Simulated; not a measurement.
## Pressure series in LiOsO3

Base system: LiOsO₃ (space group R3c, No. 161; a = 5.030 Å, c = 13.219 Å (hexagonal axes)).

Cell and atoms are relaxed at each pressure.

The values are results of PBEsol (plane waves to 420 eV, PAW, no spin-orbit coupling), not measurements.

```json
[
 {"variant": "base", "volume per atom": "9.65 Å³", "c/a ratio": "2.628"},
 {"variant": "P = −2 GPa", "volume per atom": "9.77 Å³", "c/a ratio": "2.625"},
 {"variant": "P = −1 GPa", "volume per atom": "9.71 Å³", "c/a ratio": "2.626"},
 {"variant": "P = 0.3 GPa", "volume per atom": "9.64 Å³", "c/a ratio": "2.628"},
 {"variant": "P = 0.7 GPa", "volume per atom": "9.61 Å³", "c/a ratio": "2.629"},
 {"variant": "P = 1.5 GPa", "volume per atom": "9.57 Å³", "c/a ratio": "2.631"},
 {"variant": "P = 3 GPa", "volume per atom": "9.49 Å³", "c/a ratio": "2.634"},
 {"variant": "P = 5 GPa", "volume per atom": "9.39 Å³", "c/a ratio": "2.638"},
 {"variant": "P = 7.5 GPa", "volume per atom": "9.27 Å³", "c/a ratio": "2.644"},
 {"variant": "P = 10 GPa", "volume per atom": "9.15 Å³", "c/a ratio": "2.650"}
]
```

Each relaxation kept the symmetry of its starting cell; stability was not tested. Starting moments died away in a run here; a magnetic solution may still exist. No Hubbard U is applied, and the spin state is the run's own (LiOsO3 without spin polarisation). The base cell comes out metallic; the real material is a polar metal with no observed long-range magnetic order.

The program is a code for electronic structure.
